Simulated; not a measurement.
A geometry from early in the relaxation of a constructed model of the (111) surface of fcc Au, a pseudomorphic layer of Zn in the other hollow (bottom of the slab: a bare face, its two planes held).

```xyz
7
Lattice="2.9396 0.0000 0.0000 -1.4698 2.5458 0.0000 0.0000 0.0000 30.5000" Properties=species:S:1:pos:R:3 pbc="T T T"
Au     0.0000     1.6972     8.1996
Au     1.4698     0.8486    10.5998
Au     0.0000     0.0000    13.0000
Au     0.0000     1.6972    15.4001
Au     1.4698     0.8486    17.8003
Au     0.0000     0.0000    20.2005
Zn     1.4698     0.8486    22.3004
```

Set-up: 7 atoms, 14.1 Å thick at the start; mesh 15x15x1; 0.1 eV smearing; dipole correction on; one frame; start symmetry kept, larger cells not searched; no spin, no spin-orbit, no U.

Problem. Which of the free atoms feel forces over three tenths of the largest in PBE, and what are they? Held atoms (counted from 1): 1, 2.

Solution. 

```csv
atom,Fx (eV/Å),Fy,Fz
Zn7,0.00,0.00,0.42
Au6,0.00,0.00,-0.23
Au5,0.00,0.00,-0.14
```
